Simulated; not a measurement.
By PBEsol, the system below comes out a metal.

Here is the system:

```
CELL_PARAMETERS angstrom
      4.79153     0.00000     0.00000
      0.00000     8.93885     0.00000
      2.39576     0.00000     1.38319
ATOMIC_POSITIONS crystal
  Re 0.00000 0.00000 0.00000
  Re 0.00000 0.50000 0.00000
  Re 0.66667 0.25000 0.00000
  Re 0.33333 0.75000 0.00000
```

Space group of this cell: P6_3/mmc. The cell is taken as given; by PBEsol its mean pressure is -6.8 GPa.

The current flows along the normal of the first two printed cell vectors, the (110) plane of the conventional cell. No spin-orbit coupling; the value is a mean over 0.1 eV about the Fermi level.

Task: State the ballistic conductance per area according to the program with PBEsol.

Result: 1.1 × 10¹⁵ S/m² for both spins.
